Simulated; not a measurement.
## SrCl2: biaxial strain +0.50 %, plane normal [001], relaxed out of plane

Base system: SrCl$_{2}$ in the fluorite structure (space group Fm-3m, No. 225; a = 7.041 Å). Axes: x, y, z lie along the cube axes.

One thing is altered: biaxial strain +0.50 %, plane normal [001], relaxed out of plane (Cartesian); in-plane vectors clamped, the third vector and the atoms free.

Calculations: DFT with PBE, PAW potentials and a 420 eV plane-wave cutoff, scalar-relativistic without spin-orbit coupling. Γ-centred 8×8×8 mesh, Fermi–Dirac width 0.05 eV.

The space group becomes I4/mmm (No. 139) (base: Fm-3m (No. 225)) and the shortest interatomic distance increases by 0.0076 Å, from 3.049 Å to 3.056 Å. The energy goes up by 0.3 meV/atom and the band gap decreases by 0.06 eV to 5.18 eV. The gap character comes out as indirect, M → Γ and the smallest direct gap drops by 0.03 eV to 5.49 eV. The out-of-plane strain comes out as -0.25 % and the mean in-plane stress (compression positive) amounts to -0.4 GPa.

Final structure (turned so that z lies along the plane normal):

```xyz
3
Lattice="5.0036 0.0000 0.0000 0.0000 5.0036 0.0000 2.5018 -2.5018 3.5117" Properties=species:S:1:pos:R:3 pbc="T T T"
Sr     0.0000     0.0000     0.0000
Cl     5.0036     2.5018     1.7559
Cl     2.5018     0.0000     1.7559
```

Cost of the whole job for the changed cell (relaxation, final SCF and bands): very roughly 19 core-seconds.

No phonon test of stability was made. Labels are those of the standard path for the cell's own space group.
